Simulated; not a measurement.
## theta TaN (0 0 1) on silicon (1 1 1) (film strained to the substrate, started from cuts of the bulks and a machine-learned relaxation)

A periodic stack without vacuum, theta TaN (0 0 1) on silicon (1 1 1) (film strained to the substrate, started from cuts of the bulks and a machine-learned relaxation): substrate slab Si40, film N28Ta21, surface cells [[0, -2], [2, -2]] and [[-3, -1], [-2, -3]], film strained by -0.9 and -0.9 %, outermost planes Si/Si and N/N as cut, which need not be the usual terminations and can put a slab off its formula.

The start was prepared with a machine-learned potential, and the result is one local minimum, with the in-plane cell held and forces under 0.04 eV/Å; the film can end far from its bulk form.

All values below come from PBE (plane waves to 420 eV, PAW). Scalar-relativistic, without spin–orbit coupling; the runs are not spin-polarised; PBE gaps are too small against experiment. Its k-point mesh 4×4×1, Fermi–Dirac width 0.05 eV.

- interface area = 51.8 Å²
- period = 25.38 Å
- gaps between the outermost planes at the two interfaces = 0.67 and 0.67 Å
- N–Si contacts across the interfaces within 1.22 times the sum of covalent radii = 23, mean 1.87 Å
- Si–Ta contacts across the interfaces within 1.22 times the sum of covalent radii = 16, mean 2.77 Å

```xyz
89
Lattice="7.7356 0.0000 0.0527 3.8678 6.6993 0.0305 -1.7576 1.1335 25.3665" Properties=species:S:1:pos:R:3 pbc="T T T"
Si     2.4536     1.1622     0.3180
Si     5.4756     0.2782     0.3331
Si     5.1169     4.7177     0.5186
Si     8.0902     3.8586     0.5118
Si     2.2478     0.5844     2.6464
Si     5.9637     0.4379     2.6826
Si     4.3302     3.8694     2.6854
Si     8.0593     3.8530     2.8425
Si    10.0659     4.9260     3.5145
Si     6.1520     5.0623     3.5804
Si     7.9571     1.5654     3.4397
Si     4.1468     1.6582     3.5514
Si    10.0003     4.9406     5.8940
Si     6.1456     4.9697     5.9468
Si     8.0124     1.5703     5.8440
Si     4.1735     1.5933     5.8927
Si     6.1031     2.7068     6.6619
Si     2.2184     2.6994     6.6062
Si     8.0777     6.0715     6.7233
Si     4.1745     6.0569     6.6816
Si     6.1044     2.6824     9.0241
Si     2.2240     2.7065     8.9814
Si     8.0547     6.0665     9.0859
Si     4.1456     6.0472     9.0593
Si     2.2156     0.4765     9.7794
Si     6.0992     0.4825     9.9079
Si     4.1727     3.7934     9.8142
Si     8.0226     3.8184     9.7886
Si     2.1744     0.4933    12.1481
Si     6.1033     0.4360    12.2966
Si     4.1333     3.7932    12.1957
Si     8.0788     3.8293    12.1229
Si     2.2345     4.8876    13.0497
Si     6.1186     4.9276    12.8670
Si     0.2869     1.6591    12.9994
Si     4.1075     1.5363    12.9819
Si     3.3856     5.7763    15.0514
Si     6.3670     4.9688    15.1988
Si     0.7332     2.2924    15.2935
Si     3.7530     1.4097    15.3365
N      4.1545     7.5593    16.2742
N      5.1844     1.7608    16.2603
N      2.1108     5.6230    16.2859
N      6.9681     6.5191    16.0901
N      7.4923     3.6905    16.0851
N      4.8051     4.7237    16.1652
N      2.4418     2.5357    15.9944
Ta     1.9498     1.1101    17.6047
Ta     6.8683     2.0998    17.6012
Ta     3.6659     5.9508    17.6636
Ta     8.6342     6.8444    17.6245
Ta     1.4563     4.0260    17.5268
Ta     6.4205     4.9669    17.7010
Ta     4.1693     3.0734    17.5797
N      4.1628     7.5438    19.0895
N      5.2557     1.7740    19.0741
N      1.9705     5.5897    19.0551
N      6.9437     6.5597    19.1012
N      7.4985     3.6785    19.0930
N      4.7357     4.6335    19.0848
N      2.5118     2.7354    19.0504
Ta     5.8200     7.8425    20.5336
Ta     6.9183     2.0994    20.5366
Ta     3.6151     5.9225    20.5103
Ta     8.5819     6.8750    20.5476
Ta     1.4046     3.9970    20.4984
Ta     6.3830     4.9588    20.5351
Ta     4.1526     3.0450    20.5173
N      4.1435     7.5430    21.9599
N      5.2370     1.7735    21.9822
N      1.9483     5.5868    21.9535
N      6.9234     6.5578    21.9879
N      7.4775     3.6779    22.0022
N      4.7163     4.6293    21.9672
N      2.4917     2.7311    21.9758
Ta     5.7810     7.7960    23.4415
Ta    -0.9093     2.0957    23.4238
Ta     3.6252     5.9438    23.3442
Ta     8.5957     6.8447    23.4663
Ta     1.4148     4.0207    23.4697
Ta     6.3776     4.9647    23.3757
Ta     4.1260     3.0685    23.4567
N      4.0723     7.5236    24.8214
N      5.1383     1.7588    24.7757
N      2.0528     5.6171    24.7168
N      6.9278     6.5277    24.9878
N      7.4402     3.6877    25.0097
N      4.7353     4.7578    24.9518
N      2.4006     2.5270    25.0194
```
